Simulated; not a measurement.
Starting geometry of a relaxation of a model of amorphous Ti20O43Ga2, as a machine-learned potential (CHGNet) left it. It is a model cell: composition and starting density were chosen by hand, and all elements were melted together.

```
CELL_PARAMETERS angstrom
      9.26947     0.00000     0.00000
      0.00000     9.26947     0.00000
      0.00000     0.00000     9.26947
ATOMIC_POSITIONS crystal
  Ti 0.84624 0.75930 0.62041
  Ti 0.38823 0.86879 0.30258
  Ti 0.23664 0.28737 0.50771
  Ti 0.57085 0.49417 0.01769
  Ti 0.13797 0.92630 0.55983
  Ti 0.88633 0.16924 0.60489
  Ti 0.72032 0.42430 0.70487
  Ti 0.22839 0.62509 0.08477
  Ti 0.30611 0.95801 0.95262
  Ti 0.57094 0.20693 0.45745
  Ti 0.68028 0.83928 0.03960
  Ti 0.05127 0.34472 0.83927
  Ti 0.91713 0.61752 0.93942
  Ti 0.17849 0.16836 0.14881
  Ti 0.46432 0.55906 0.46487
  Ti 0.50880 0.78604 0.74463
  Ti 0.54785 0.11737 0.10947
  Ti 0.99398 0.97723 0.85519
  Ti 0.86340 0.62706 0.25903
  Ti 0.89021 0.00831 0.29145
  O  0.10341 0.00738 0.01178
  O  0.57949 0.40998 0.84772
  O  0.08519 0.14889 0.54176
  O  0.66150 0.83186 0.63482
  O  0.17499 0.96436 0.76529
  O  0.19927 0.37210 0.70422
  O  0.83175 0.60617 0.75331
  O  0.07730 0.73399 0.61167
  O  0.51779 0.70831 0.35884
  O  0.09774 0.56495 0.86404
  O  0.79033 0.11847 0.42446
  O  0.79309 0.85211 0.21197
  O  0.87332 0.41138 0.95280
  O  0.38460 0.65489 0.65715
  O  0.87402 0.81984 0.91978
  O  0.39753 0.19094 0.55222
  O  0.03393 0.92524 0.37898
  O  0.53302 0.07120 0.30663
  O  0.62812 0.53122 0.57970
  O  0.93811 0.16500 0.81882
  O  0.37505 0.15188 0.02067
  O  0.84560 0.68882 0.44331
  O  0.58161 0.69893 0.90749
  O  0.49765 0.89170 0.10392
  O  0.73504 0.61584 0.09391
  O  0.21420 0.26905 0.30647
  O  0.63714 0.30850 0.11059
  O  0.91708 0.36627 0.64656
  O  0.91632 0.95499 0.64926
  O  0.26420 0.49393 0.47536
  O  0.26957 0.99365 0.20192
  O  0.26914 0.71515 0.24758
  O  0.27972 0.76171 0.95838
  O  0.38668 0.50152 0.07309
  O  0.86532 0.43790 0.28913
  O  0.52910 0.37758 0.38235
  O  0.14339 0.30624 0.00159
  O  0.44868 0.95822 0.81234
  O  0.01977 0.63567 0.12624
  O  0.95607 0.16306 0.17669
  O  0.68250 0.23094 0.63625
  O  0.31644 0.90682 0.48729
  O  0.69986 0.03794 0.00442
  Ga 0.83832 0.31915 0.13297
  Ga 0.19576 0.57958 0.66258
```

Level of theory: PBE, scalar-relativistic without spin-orbit coupling (plane waves to 420 eV, PAW). Sampling: the zone centre alone; Fermi-Dirac width 0.02 eV; no spin polarisation. The cell may change its volume and shape.

Bonds are counted up to Ti-Ti 3.12 Å, Ti-O 2.44 Å, Ti-Ga 2.90 Å, O-O 1.58 Å, O-Ga 2.26 Å, Ga-Ga 2.68 Å. Two cations that share two anions don't count as bonded, nor two that share one unless they lie closer than Ti-Ti 3.04 Å, Ti-Ga 2.82 Å, Ga-Ga 2.61 Å.

Problem. What does the relaxation do?

Solution. The energy falls by 20 meV/atom in 22 steps, and the largest force component goes from 0.50 to 0.014 eV/Å. The calculation finished and met its thresholds. The volume changes by +5.7 %, to 841.9 Å³ (the energy change holds a step of up to some meV/atom where a fresh plane-wave basis is taken at the new cell). Stress components of up to 0.1 GPa stay. Mean coordination at one set of cut-offs (metal atoms count anions alone where O, N, F or Cl are present): Ti 5.30 to 5.20, O 2.67 to 2.63, Ga 4.50 to 4.50.

Problem. Which 6 atoms move most, and how (Å, apart from the cell's own change and a common shift)?

Solution. 
| atom | dx | dy | dz |
|---|---|---|---|
| Ti9 | -0.10 | 0.11 | -0.40 |
| O38 | 0.23 | 0.34 | -0.12 |
| O44 | 0.10 | -0.04 | 0.37 |
| O51 | -0.13 | 0.07 | 0.26 |
| Ti2 | -0.22 | -0.18 | -0.08 |
| O36 | -0.09 | 0.02 | -0.22 |
